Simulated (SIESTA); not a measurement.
## Several settings converged on the (110) slab of Na (cut from a parent of space group no. 229; 4 atoms in the cell)

```xyz
4
Lattice="3.7077 0.0000 0.0000 -4.9436 3.4957 0.0000 0.0000 0.0000 23.0820" Properties=species:S:1:pos:R:3 pbc="T T T"
Na     1.2359     1.7478     7.0000
Na     0.0000     0.0000    10.0273
Na    -2.4718     1.7478    13.0547
Na     0.0000     0.0000    16.0820
```

Base method: GGA PBE, numerical atomic orbitals DZP, PseudoDojo PBE standard norm-conserving potentials (rewritten from UPF to PSML) run with SIESTA.

Base settings: XC.functional = GGA; XC.authors = PBE; potentials = PseudoDojo PBE standard; PAO.BasisSize = DZP; PAO.EnergyShift = 0.01 Ry; MeshCutoff = 350 Ry; kgrid.MonkhorstPack = 14 14 1; OccupationFunction = FD; ElectronicTemperature = 0.1 eV; MaxSCFIterations = 150.

Core times come from one kind of shared machine, to one figure; runs under 30 s give none.

**The cutoff of the real-space grid**

The mesh stays at the base's, so the ladder's end is converged at best in this setting alone.

Only quantities that move along the ladder and can be compared are tabulated.

| MeshCutoff | free energy less the last step's (meV/atom) | largest difference of a force vector from the last step's (eV/Å) | core time / last (rough) |
|---|---|---|---|
| 175 Ry (181 Ry used) | -29.74 | 0.094 | – |
| 210 Ry (212 Ry used) | -11.14 | 0.067 | – |
| 245 Ry (261 Ry used) | -7.92 | 0.049 | 0.3 |
| 298 Ry (332 Ry used) | -3.11 | 0.028 | 0.4 |
| 350 Ry (467 Ry used) | -2.23 | 0.031 | 0.4 |
| 420 Ry (463 Ry used) | -1.51 | 0.015 | 0.7 |
| 525 Ry (543 Ry used) | -0.50 | 0.012 | 0.6 |
| 700 Ry (782 Ry used) | 0.00 | 0.000 | 1 |

State of the free energy at the end of the ladder: still drifting one way, by 1.5 meV/atom over the last two steps, so the last step is no safe reference.

Coarsest MeshCutoff that holds the forces within 0.02 eV/Å: not settled: the last two steps still differ by 0.012 eV/Å, over half the tolerance, so the ladder does not show it.

**The depth of the relaxed slab**

On a (110) slab of Na (cut from a parent of space group no. 229; 1 atoms in the cell), and deeper slabs.

In this ladder: MD.TypeOfRun = CG; MD.Steps = 40; MD.MaxForceTol = 0.02 eV/Ang.

Surface energy = (E_slab − N e_bulk)/2A, with e_bulk from the bulk crystal on its finest mesh (4631 k-points); errors per atom of slab and bulk, whose meshes differ, grow with N.

The mesh stays at the base's, so the ladder's end is converged at best in this setting alone.

Only quantities that move along the ladder and can be compared are tabulated; forces are left out, as grid noise moves with the cell.

| atoms | surface energy (J/m²) | relaxation steps | core time / last (rough) |
|---|---|---|---|
| 1 | 0.266 | 1 | – |
| 2 | 0.301 | 2 | 0.5 |
| 3 | 0.312 | 10 | 3 |
| 5 | 0.317 | 2 | 1 |

Smallest size that holds the surface energy within 0.02 J/m² of the last step, with all finer ones: 2; the step before is off by 0.051 J/m².

On the base run: the starting cell has typed, rounded lattice constants, without a prior relaxation at this level. The slab is cut from that crystal, and its faces are unrelaxed. Its lattice was rescaled by up to half a per cent. Values carry the incompleteness of an atom-centred basis.
